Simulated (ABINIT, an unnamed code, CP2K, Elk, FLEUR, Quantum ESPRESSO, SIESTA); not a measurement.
One structure in several programs: CaBr2 (Pnnm, 6 atoms in the cell)

Self-consistent single point, at a second geometry (lattice scaled by 0.98). First geometry:

```xyz
6
Lattice="6.6550 0.0000 0.0000 0.0000 6.9055 0.0000 0.0000 0.0000 4.3658" Properties=species:S:1:pos:R:3 pbc="T T T"
Ca     0.0000     0.0000     0.0000
Ca     3.3275     3.4528     2.1829
Br     1.8331     2.2614     0.0000
Br     4.8219     4.6442     0.0000
Br     5.1606     1.1914     2.1829
Br     1.4944     5.7141     2.1829
```

Shared settings, as the unnamed code writes them: kpoints.mp_grid.grid = 2 2 3; scf.occupations.method = fixed. Potentials and cutoffs stand in the table.

```tsv
code	model	ΔF from the first geometry (meV/atom)	pressure (GPa)	largest force (eV/Å)	gap on the mesh (eV)	cutoff
CP2K	PBEsol, GPW, DZVP-MOLOPT-SR-GTH basis, GTH-PBE potentials (GTH_POTENTIALS)	6.3	1.55	0.085	4.445	grid 500 Ry
unnamed code	PBEsol, PAW files made with PBE	-0.9	0.89	0.043	4.454	default
FLEUR	PBEsol, all-electron FLAPW (FLEUR), scalar-relativistic valence	0.7	–	–	4.455	Kmax 3.9 1/bohr
SIESTA	GGA PBEsol, numerical atomic orbitals TZP, PseudoDojo PBEsol standard norm-conserving potentials (rewritten from UPF to PSML)	35.1	4.23	0.208	4.435	grid 300 Ry
ABINIT	PBEsol, norm-conserving pseudopotentials (PseudoDojo nc-sr-04 PBEsol standard)	-1.1	0.86	0.042	4.459	68 Ry
Quantum ESPRESSO	PBEsol, GBRV 1.5 ultrasoft (PBESOL) pseudopotentials	-0.9	0.88	0.042	4.452	40 Ry
Elk	PBEsol, all-electron FP-LAPW, Elk's shipped species files, LAPW+lo basis	0.0	–	–	4.449	rgkmax 7.5
```

A dash marks a value that a program does not give, or that is left out as unsure.

Gaps are read on the mesh.

The spread over the programs that give each value: ΔF from the first geometry within 36.2 meV/atom; pressure within 3.37 GPa; largest force within 0.166 eV/Å; gap on the mesh within 0.024 eV.

CP2K and SIESTA use small atom-centred bases, whose incompleteness enters pressures, forces and empty levels differently from a plane-wave cutoff. FLEUR and Elk treat all electrons, but the usual bases taken here (sphere radii, linearisation, local orbitals, empty states) were not tested for convergence, so the values are no reference for the others. The unnamed code's pressure is given at a fixed set of plane waves, as the other plane-wave codes print theirs. In the pressure, SIESTA (by 3.35) lies more than 1 GPa from the median of the plane-wave programs. In the force vectors, SIESTA (by 0.166) lies more than 0.08 eV/Å from the median of the plane-wave programs.

The shared mesh is coarse (it stands for a supercell whose shortest vector is 13 Å), so the values are not converged in it.

The starting cell comes from a database of computed structures (which also holds hypothetical and non-ambient phases and stackings), without a prior relaxation at this level. For this run, on top of that: lattice scaled by 0.98.

Keys are those of the unnamed code.
